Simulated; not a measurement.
The starting structures come from a database of crystals and need not be the phases stable at ambient conditions.

 Where the default PAW files enter, the runs use the earlier of the program's two default sets.

## Evanescent states of YOF (P4/nmm, not sure to be the ambient phase, 6 atoms a cell, 13.3 Å³ an atom, -2 GPa at this level) along the normal of (001)

Method: PBEsol (plane waves, PAW).

The gap is the functional's own, uncorrected, and κ follows it; spin-orbit coupling is left out.

Energies count from the valence-band top; κ is the least over a 8×8 mesh across the current.

```tsv
E (eV)	κ (1/Å)	where
0.12	0.360	Γ
0.34	0.386	Γ
0.57	0.408	Γ
0.81	0.426	Γ
1.03	0.442	Γ
1.26	(withheld)	Γ
1.50	(withheld)	Γ
1.73	(withheld)	Γ
1.96	(withheld)	Γ
2.19	(withheld)	Γ
2.42	(withheld)	Γ
2.65	(withheld)	Γ
2.88	(withheld)	Γ
3.10	(withheld)	Γ
3.33	(withheld)	Γ
3.56	(withheld)	Γ
3.79	0.391	Γ
4.03	0.359	Γ
4.25	0.318	Γ
4.49	0.265	Γ
4.71	0.189	Γ
```

### Question
Some entries are withheld; supply them.

### Answer

- 1.26, κ (1/Å): 0.456
- 1.50, κ (1/Å): 0.465
- 1.73, κ (1/Å): 0.469
- 1.96, κ (1/Å): 0.471
- 2.19, κ (1/Å): 0.472
- 2.42, κ (1/Å): 0.470
- 2.65, κ (1/Å): 0.466
- 2.88, κ (1/Å): 0.459
- 3.10, κ (1/Å): 0.449
- 3.33, κ (1/Å): 0.435
- 3.56, κ (1/Å): 0.416
